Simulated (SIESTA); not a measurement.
SIESTA run on NaMg6Si (Amm2, 8 atoms in the cell): relaxation of cell and atoms.

Method: SIESTA with GGA PBEsol, numerical atomic orbitals DZP, PseudoDojo PBEsol standard norm-conserving potentials (rewritten from UPF to PSML).

```yaml
crystal:
  lattice:
    - [5.01920, 0.00000, 0.00000]
    - [0.00000, 3.16927, 5.55771]
    - [0.00000, -3.16927, 5.55771]
  atoms:
    - { symbol: Na, position: [0.50000, 0.66692, 0.66692] }
    - { symbol: Mg, position: [0.50000, 0.66805, 0.16499] }
    - { symbol: Mg, position: [0.50000, 0.16499, 0.66805] }
    - { symbol: Mg, position: [0.00000, 0.83984, 0.32912] }
    - { symbol: Mg, position: [0.00000, 0.32912, 0.83984] }
    - { symbol: Mg, position: [0.00000, 0.33157, 0.33157] }
    - { symbol: Mg, position: [0.00000, 0.83494, 0.83494] }
    - { symbol: Si, position: [0.50000, 0.16458, 0.16458] }
```

Reference input (self-consistent single point, DFT, GGA PBEsol, numerical atomic orbitals DZP, PseudoDojo PBEsol standard norm-conserving potentials (rewritten from UPF to PSML)): XC.functional = GGA; XC.authors = PBEsol; potentials = PseudoDojo PBEsol standard; PAO.BasisSize = DZP; PAO.EnergyShift = 0.005 Ry; MeshCutoff = 400 Ry; kgrid.MonkhorstPack = 4 3 3; OccupationFunction = MP; OccupationMPOrder = 0; ElectronicTemperature = 136 meV; MaxSCFIterations = 150; SCF.Mixer.Method = Pulay. This run's input differs from it in these lines:

```diff
@@ -49,2 +49,7 @@
 Diag.ParallelOverK           true
+MD.TypeOfRun                 FIRE
+MD.Steps                     40
+MD.MaxForceTol               0.02 eV/Ang
+MD.VariableCell              true
+MD.MaxStressTol              0.05 GPa
 WriteForces                  true
```

Log, with long lists cut:

```
        iscf     Eharris(eV)        E_KS(eV)     FreeEng(eV)     dDmax    Ef(eV) dHmax(eV)
   scf:    1   -11007.299492   -11032.846181   -11032.879600  2.166457 -3.943895  4.597539
   scf:    2   -11035.276420   -11034.372102   -11034.402254  0.362743 -3.834935  2.707480
   scf:    3   -11034.619545   -11034.545030   -11034.574540  0.172482 -3.810214  1.494032
   scf:    4   -11034.612640   -11034.585489   -11034.612717  0.049891 -3.860534  0.243753
   scf:    5   -11034.591407   -11034.588955   -11034.616070  0.016859 -3.861820  0.071995
   [... 3 lines left out ...]
   scf:    9   -11034.589168   -11034.589167   -11034.616354  0.000123 -3.862643  0.000379
   scf:   10   -11034.589165   -11034.589166   -11034.616354  0.000061 -3.862657  0.000107
   scf:   11   -11034.589166   -11034.589166   -11034.616354  0.000016 -3.862671  0.000019
   scf:   12   -11034.589166   -11034.589166   -11034.616354  0.000001 -3.862671  0.000014
SCF Convergence by DM+H criterion
max |DM_out - DM_in|         :     0.0000008750
max |H_out - H_in|      (eV) :     0.0000138685
SCF cycle converged after 12 iterations

Using DM_out to compute the final energy and forces

siesta: E_KS(eV) =           -11034.5892

siesta: E_KS - E_eggbox =    -11034.5892

siesta: Atomic forces (eV/Ang):
     1    0.000000   -0.000000   -0.011378
   [... lines left out ...]
siesta: Pressure (static):         16.58949208  kBar
siesta: Pressure (total):         16.58949208  kBar
No target stress found, assuming hydrostatic MD.TargetPressure.
Target stress (kBar)
outcell: Cell volume (Ang**3)        :    184.9059
        iscf     Eharris(eV)        E_KS(eV)     FreeEng(eV)     dDmax    Ef(eV) dHmax(eV)
siesta: Pressure (static):          0.50524103  kBar
siesta: Pressure (total):          0.50524103  kBar
outcell: Cell volume (Ang**3)        :    184.9059
siesta: FreeEng =    -11034.706050
   [... lines left out ...]
siesta:      7    0.000000    0.000000    0.018341
siesta:      8    0.000000   -0.000000   -0.001493
siesta: ----------------------------------------
siesta:    Tot   -0.000001    0.000001    0.007991

siesta: Stress tensor (static) (eV/Ang**3):
siesta:    -0.000321    0.000000   -0.000000
siesta:     0.000000   -0.000367    0.000000
siesta:    -0.000000    0.000000   -0.000258

siesta: Constrained stress tensor (static) (eV/Ang**3):
siesta:    -0.000321    0.000000   -0.000000
siesta:     0.000000   -0.000367    0.000000
siesta:    -0.000000    0.000000   -0.000258

siesta: Cell volume =        184.905869 Ang**3

siesta: Pressure (static):
siesta:                Solid            Molecule  Units
siesta:           0.00000343          0.00000496  Ry/Bohr**3
siesta:           0.00031535          0.00045503  eV/Ang**3
siesta:           0.50524103          0.72904352  kBar
```

The relaxation ended unconverged. 

The starting cell comes from a database of computed structures (which also holds hypothetical and non-ambient phases and stackings), without a prior relaxation at this level. Values carry the incompleteness of an atom-centred basis.

Cost on one core of a shared machine: roughly 20 min.
